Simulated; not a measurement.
# NiPbO3: response to strain

Start from NiPbO₃ (space group R3c, No. 161; a = 5.390 Å, c = 13.001 Å (hexagonal axes); non-magnetic; a cell from a computed database, its experimental status unchecked). Axes: x lies along a and z along c of the hexagonal cell.

Strains are applied to the cell and any free atomic positions relax; under biaxial strain the out-of-plane vector relaxes too; under stress the whole cell relaxes.

All numbers come from PBEsol, spin-orbit coupling left out.

Notes on the quantities. energy relative to the base: free energy F; pressure: mean of the normal stresses, compression positive.

| change | shortest interatomic distance | energy relative to the base | pressure | space group |
|---|---|---|---|---|
| base | 1.938 Å | 0 meV/atom | 0.0 GPa | R3c (No. 161) |
| biaxial strain +2.93 %, plane normal [001], relaxed out of plane | 1.968 Å | +17 meV/atom | -5.7 GPa | R3c (No. 161) |
| isotropic strain +1.01 % | 1.960 Å | +4.7 meV/atom | -4.4 GPa | R3c (No. 161) |
| isotropic strain +1.35 % | 1.967 Å | +8.2 meV/atom | -5.7 GPa | R3c (No. 161) |
| uniaxial stress, 8 GPa tension along x | 1.912 Å | +12 meV/atom | – | Cc (No. 9) |

Without a gap, meshes like the base's 11×11×11 leave anisotropic stresses uncertain by several tenths of a GPa, and small strain energies with them. Beyond what the load breaks, stability against distortions was not tested. Seeded moments were not kept for the base. No Hubbard U is applied. Antiferromagnetic order, which fits in this cell with its two Ni atoms, was not tried. Real R3c PbNiO₃ is an antiferromagnetic insulator with high-spin Ni²⁺, so these numbers describe a non-magnetic, gapless model state and not the real material's response. In the base's relaxation, which lost the moments, c shrank from 14.02 to 13.00 Å. All final runs are without spin polarisation.
